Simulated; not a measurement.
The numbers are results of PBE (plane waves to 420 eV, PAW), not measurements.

Electrostatic potential energy of an electron, averaged over planes parallel to the surface, in eV from the Fermi level, for H on the 1x1 (0001) surface of MoP (cut with top plane P), one in a 2x2 cell, started at the site 'top P' (the cores are smoothed as in PAW, so the depths of the wells inside the slab depend on the potentials used and are shallower than with the full nuclei; the levels in vacuum don't hang on this):

(z (Å), V (eV)): (5.22, 5.55); (5.51, 5.55); (5.80, 5.55); (6.09, 5.55); (6.38, 5.55); (6.67, 5.55); (6.96, 5.54); (7.25, 5.52); (7.54, 5.47); (7.83, 5.37); (8.12, 5.12); (8.41, 4.52); (8.70, 3.13); (8.99, -0.08); (9.28, -5.94); (9.57, -10.45); (9.86, -10.99); (10.15, -8.14); (10.44, -6.11); (10.73, -9.91); (11.02, -15.41); (11.31, -17.63); (11.60, -14.82); (11.89, -9.21); (12.18, -5.85); (12.47, -8.43); (12.76, -11.78); (13.05, -12.02); (13.34, -9.07); (13.63, -6.65); (13.92, -9.98); (14.21, -15.40); (14.50, -17.87); (14.79, -15.41); (15.08, -9.97); (15.37, -6.59); (15.66, -8.98); (15.95, -11.96); (16.24, -11.81); (16.53, -8.55); (16.82, -6.06); (17.11, -9.47); (17.40, -15.02); (17.69, -17.65); (17.98, -15.26); (18.27, -9.65); (18.56, -5.87); (18.85, -7.88); (19.14, -10.83); (19.43, -10.44); (19.72, -6.08); (20.01, -0.35); (20.30, 2.68); (20.59, 3.66); (20.88, 4.50); (21.17, 5.01); (21.46, 5.20); (21.75, 5.28); (22.04, 5.31); (22.33, 5.33); (22.62, 5.33); (22.91, 5.34); (23.20, 5.34); (23.49, 5.34); (23.78, 5.34); (24.07, 5.34); (24.36, 5.34); (24.65, 5.34); (24.94, 5.34)

Slab: 29 atoms, 9.6 Å thick at the start under the adsorbate (thin: gaps and levels are the slab's own); k 5x5x1, smearing 0.1 eV, dipole-corrected; 12 atoms held, the rest relaxed; held to the start's symmetry, so lower structures may exist; no spin, no spin-orbit, no U, no dispersion correction. At the end it is bonded to P. In PBE it is, or lies within 0.03 eV of, the lowest of the starts that converged.

The vacuum level lies 5.34 eV above the Fermi level over the top face and 5.55 eV above it under the bottom face.
